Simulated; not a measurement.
Where the default PAW files enter, the runs use the earlier of the program's two default sets.

Here is the system:

```yaml
crystal:
  lattice:
    - [3.07874, 0.00000, 0.00000]
    - [0.00000, 3.07874, 0.00000]
    - [1.53937, 1.53937, 2.17699]
  atoms:
    - { symbol: Si, position: [0.75000, 0.25000, 0.50000] }
    - { symbol: C, position: [0.00000, 0.00000, 0.00000] }
```

Space group of this cell: F-43m, zinc blende. The cell is taken as given.

The current runs along the normal of the first two printed vectors, the (001) plane. All runs by the program, plane waves and PAW, without spin-orbit coupling; the base is r2SCAN.

```tsv
run	mean pressure (GPa)	gap (eV)	mid-gap κ (1/Å)
base	0.4	1.71	0.210
all lengths scaled by 0.98	16.0	1.67	0.206
all lengths scaled by 1.02	-11.7	[?]	[?]
lda in place of r2scan	-3.8	1.32	0.187
lengths across the current scaled by 0.98, ions clamped	10.4	[?]	[?]
lengths across the current scaled by 1.02, ions clamped	-8.0	1.53	0.218
lengths along the current scaled by 0.97, ions clamped	7.7	1.36	0.216
lengths along the current scaled by 1.03, ions clamped	-6.0	[?]	[?]
pbesol in place of r2scan	0.4	1.24	0.180
```

Q: What belongs in the gaps?

A: 
- all lengths scaled by 1.02, gap (eV): 1.75
- all lengths scaled by 1.02, mid-gap κ (1/Å): 0.214
- lengths across the current scaled by 0.98, ions clamped, gap (eV): 1.57
- lengths across the current scaled by 0.98, ions clamped, mid-gap κ (1/Å): 0.204
- lengths along the current scaled by 1.03, ions clamped, gap (eV): 1.57
- lengths along the current scaled by 1.03, ions clamped, mid-gap κ (1/Å): 0.208
